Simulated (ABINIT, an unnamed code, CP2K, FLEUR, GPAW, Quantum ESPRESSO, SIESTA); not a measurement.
**CsGeBr3 (P1, 5 atoms in the cell) computed with different codes at matched settings**

Self-consistent single point.

```
CELL_PARAMETERS angstrom
      5.53333     0.00000     0.00000
      0.00000     5.53333     0.00000
      0.00000     0.00000     5.53333
ATOMIC_POSITIONS crystal
  Cs 0.00177 0.00335 0.99887
  Ge 0.50376 0.48010 0.51087
  Br 0.51306 0.52148 0.99795
  Br 0.00450 0.51031 0.49196
  Br 0.47691 0.98476 0.50035
```

All programs got the same cell, k-point mesh and kind of occupations (in the unnamed code's words: kpoints.mp_grid.grid = 3 3 3; scf.occupations.method = fermi_dirac; scf.occupations.width = 0.01 eV); potentials, basis and cutoffs are each program's usual ones.

| code | model | pressure (GPa) | largest force (eV/Å) | gap on the mesh (eV) | cutoff |
|---|---|---|---|---|---|
| unnamed code | PBEsol, PAW files made with PBE | -1.24 | 0.295 | 3.200 | 420 eV |
| FLEUR | PBEsol, all-electron FLAPW (FLEUR), scalar-relativistic valence | – | – | 3.213 | Kmax 4.2 1/bohr |
| CP2K | PBEsol, GPW, DZVP-MOLOPT-SR-GTH basis, GTH-PBE potentials (GTH_POTENTIALS) | -0.42 | 0.303 | 3.250 | grid 500 Ry |
| Quantum ESPRESSO | PBEsol, PseudoDojo standard norm-conserving (PBESOL) pseudopotentials | -1.23 | 0.295 | 3.203 | 80 Ry |
| SIESTA | GGA PBEsol, numerical atomic orbitals DZP, PseudoDojo PBEsol standard norm-conserving potentials (rewritten from UPF to PSML) | -1.36 | 0.282 | 3.224 | grid 300 Ry |
| ABINIT | PBEsol, norm-conserving pseudopotentials (PseudoDojo nc-sr-04 PBEsol standard) | -1.23 | 0.295 | 3.203 | 78 Ry |
| GPAW | PBEsol, GPAW PAW datasets PBEsol (made by gpaw-setup) | -1.26 | 0.297 | 3.197 | 550 eV |

Size of the force on each atom (eV/Å): Sizes of forces hide their directions.

```
code                Cs1    Ge2    Br3    Br4    Br5
----------------  -----  -----  -----  -----  -----
unnamed           0.010  0.152  0.239  0.194  0.295
CP2K              0.014  0.112  0.216  0.183  0.303
Quantum ESPRESSO  0.010  0.149  0.237  0.193  0.295
SIESTA            0.052  0.096  0.212  0.172  0.282
ABINIT            0.010  0.149  0.237  0.193  0.295
GPAW              0.011  0.153  0.240  0.196  0.297
```

A dash marks a value that a program does not give, or that is left out as unsure.

Gaps are read on the mesh. Another mesh or the band path gives a smaller gap, so these values are not converged in the mesh.

The spread over the programs that give each value: pressure within 0.94 GPa; largest force within 0.021 eV/Å; gap on the mesh within 0.053 eV.

The starting cell comes from a database of computed structures (which also holds hypothetical and non-ambient phases and stackings), without a prior relaxation at this level. Its atoms were displaced at random from the sites of space group no. 221. On the unnamed code's run: Another mesh or the band path of this cell gives a smaller gap, so this value is not converged in the mesh.

Q: Why do the programs differ, and what cannot be compared?

A: Differences of this kind can come from the potentials, where these differ, and from what each basis and cutoff leave unconverged. The valence holds different numbers of electrons (unnamed code 44, FLEUR 44, CP2K 34, Quantum ESPRESSO 44, SIESTA 44, ABINIT 44, GPAW 34). The zero of total energies and Fermi levels follows the potentials and each program's conventions, so they are not compared here. CP2K and SIESTA use small atom-centred bases, whose incompleteness enters pressures, forces and empty levels differently from a plane-wave cutoff. FLEUR treats all electrons, but the usual bases taken here (sphere radii, linearisation, local orbitals, empty states) were not tested for convergence, so the values are no reference for the others. The unnamed code's pressure is given at a fixed set of plane waves, as the other plane-wave codes print theirs.

Left out of this page: Elk (stopped by limits of time or memory).

Keys are those of the unnamed code.
